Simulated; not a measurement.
Here is the system:

End structure of a Pd slab with (111) faces (9 atoms a cell, 9 planes), at the in-plane lattice given:

```yaml
crystal:
  lattice:
    - [2.75065, 0.00000, 0.00000]
    - [1.37532, 2.38213, 0.00000]
    - [0.00000, 0.00000, 35.00000]
  atoms:
    - { symbol: Pd, position: [0.33333, 0.33333, 0.22188] }
    - { symbol: Pd, position: [0.66667, 0.66667, 0.28774] }
    - { symbol: Pd, position: [0.00000, 0.00000, 0.35347] }
    - { symbol: Pd, position: [0.33333, 0.33333, 0.41933] }
    - { symbol: Pd, position: [0.66667, 0.66667, 0.48525] }
    - { symbol: Pd, position: [0.00000, 0.00000, 0.55116] }
    - { symbol: Pd, position: [0.33333, 0.33333, 0.61702] }
    - { symbol: Pd, position: [0.66667, 0.66667, 0.68275] }
    - { symbol: Pd, position: [0.00000, 0.00000, 0.74861] }
```

Slab: 9 atoms; k 12x12x1, smearing 0.1 eV, dipole-corrected; single point; on the structure that PBE left; no spin, no spin-orbit, no U.

**Question.** What work function of the top face does r2SCAN, at the PBE geometry give?

**Answer.** 5.24 eV
